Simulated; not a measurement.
# CuI under a change: uniaxial strain ε_xx = +5.81 %

Base system: CuI in the wurtzite structure (space group P6_3mc, No. 186; a = 4.187 Å, c = 6.898 Å). Axes: x lies along a and z along c of the hexagonal cell.

It is then changed as follows: uniaxial strain ε_xx = +5.81 %, all other strain components held at zero, atoms relaxed at fixed cell.

Method: PBEsol (PAW, no spin-orbit coupling). Settings: 9×9×5 k-points, 0.05 eV Fermi–Dirac smearing.

| quantity | base | changed | shift |
|---|---|---|---|
| volume per atom | 26.18 Å³ | 27.70 Å³ | +1.52 Å³ |
| space group | P6_3mc (No. 186) | Cmc2_1 (No. 36) | – |
| shortest interatomic distance | 4.855 bohr | 4.929 bohr | +0.074 bohr |
| energy relative to the base (free energy F) | 0 meV/atom | +18 meV/atom | +18 meV/atom |
| pressure (mean of the normal stresses, compression positive) | 0.00 GPa | -2.37 GPa | -2.37 GPa |
| band gap | 1.22 eV | 1.04 eV | -0.174 eV |
| gap character | direct at Γ | direct at Γ | – |
| electron mass | 0.13 mₑ along c, 0.15 mₑ across (at Γ) | 0.15 mₑ along y, 0.14 mₑ across (at Γ) | – |
| hole mass | – | 1.8 mₑ along x, 0.19 mₑ along y, 1.7 mₑ along z (at Γ) | – |
| valence-band top at Γ (three highest levels, from the VBM) | 0.00, 0.00, -0.09 eV | 0.00, -0.08, -0.08 eV | – |
| largest internal atomic displacement | – | 0.058 Å | – |
| stress (xx, yy, zz, yz, xz, xy; compression positive) | – | (-3.67, -1.91, -1.53, 0.00, 0.00, 0.00) GPa | – |

Cost of the whole job for the changed cell (relaxation, final SCF and bands): very roughly 4 core-minutes.

Spin-orbit coupling, missing from the scalar runs, can matter with I. Masses are band curvatures over ±0.01 Å⁻¹ around the edge. No phonon test of stability was made. All final runs are without spin polarisation. This is not the structure that CuI has at room temperature and ambient pressure. k-point labels follow each cell's own Brillouin zone.
